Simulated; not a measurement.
Step by step: energy of one form of Cr over another

This concerns the energy of one form of Cr over another. The value is E(A) − E(B), in meV per atom.

A: Cr (diamond, Fd-3m), 2 atoms in the cell; this is a structure built by hand that this text hasn't matched to a measured one; spin state with PBE: moments up on 1 and down on 1 atoms, net moment 0.0 μB a cell.
```yaml
crystal:
  lattice:
    - [0.00000, 2.54995, 2.54995]
    - [2.54995, 0.00000, 2.54995]
    - [2.54995, 2.54995, 0.00000]
  atoms:
    - { symbol: Cr, position: [0.00000, 0.00000, 0.00000] }
    - { symbol: Cr, position: [0.25000, 0.25000, 0.25000] }
```
Directions of the spins, in the order of the atoms (0 for none): + -.

B: Cr (bcc, Im-3m), 2 atoms in the cell; spin state with PBE: moments up on 1 and down on 1 atoms, net moment 0.0 μB a cell.
```
CELL_PARAMETERS angstrom
      2.86406     0.00000     0.00000
      0.00000     2.86406     0.00000
      0.00000     0.00000     2.86406
ATOMIC_POSITIONS crystal
  Cr 0.00000 0.00000 0.00000
  Cr 0.50000 0.50000 0.50000
```
Directions of the spins, in the order of the atoms (0 for none): + -.

Setting: static, neutral cells (PAW) on lattices relaxed with PBE. A's lattice was relaxed in a state without moments, and its antiferromagnetic order appeared only in the static runs. A is thus not fully relaxed in that order, and its PBE energy lies somewhat too high. The program runs with its PAW set soft_1. Other levels take these structures. The lattices are those relaxed with PBE, so at other levels the solids can be strained, which adds to the spread. A dispersion term (D3(BJ), or D4 for r2SCAN) was computed beside these levels and is taken off wherever the name lacks it. Space groups of crystals are read within 0.01 Å. Spin states are those reached from the starting moments, not proven ground states. No phonons were computed, so the higher form may be unstable once its symmetry is let go. A was started with parallel moments and ended antiferromagnetic, while B was started antiferromagnetic and stayed so. Neither order need be the lowest, and the moments differ in size, so part of the difference is magnetic.

Total energies of the cells in eV, at zero smearing width. They compare only within one column; the weights balance every element.

| cell | atoms | weight | PBE | r2SCAN+D4 |
|---|---|---|---|---|
| A: Cr (diamond) | 2 | +1 | -6751.47351 | -6761.77937 |
| B: Cr (bcc) | 2 | −1 | -6755.50161 | -6765.60293 |

PBE: (-6751.47351) − (-6755.50161) = 4.028 eV; dividing by 2 atoms gives 2014 meV/atom.

r2SCAN+D4: (-6761.77937) − (-6765.60293) = 3.824 eV; dividing by 2 atoms gives 1912 meV/atom.
